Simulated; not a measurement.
TiO2 (Pbcn, No. 60; high-pressure phase): properties by level of theory

| level (code) | volume per atom (Å³/atom) | band gap (eV) | high-frequency dielectric constant | polycrystal shear modulus (GPa) | formation enthalpy (eV/atom) |
|---|---|---|---|---|---|
| LDA | 9.87 | 2.61 | 7.47 | 94.2 | ___ |
| PBEsol | 10.14 | 2.66 | 7.44 | 88.0 | ___ |
| r²SCAN | ___ | ___ | ___ | 94.1 | -3.325 |

What belongs in the gaps?


- LDA, formation enthalpy (eV/atom): -3.406
- PBEsol, formation enthalpy (eV/atom): -3.120
- r²SCAN, volume per atom (Å³/atom): 10.22
- r²SCAN, band gap (eV): 3.07
- r²SCAN, high-frequency dielectric constant: 6.69

Computed values are for a static lattice.  Band gaps are at the PBEsol cell, all other values at each level's own relaxed cell. Cutoffs differ between the levels. The program's density-functional and Hartree–Fock values are scalar-relativistic unless marked +SOC, with PAW data made under PBE.

Caveats: the relaxation kept the start's symmetry, but phonons at Γ show no imaginary mode (LDA, PBEsol, r²SCAN). The program's density-functional and Hartree–Fock values are scalar-relativistic unless marked +SOC, with PAW data made under PBE.

Static lattice: no zero-point or thermal effects.
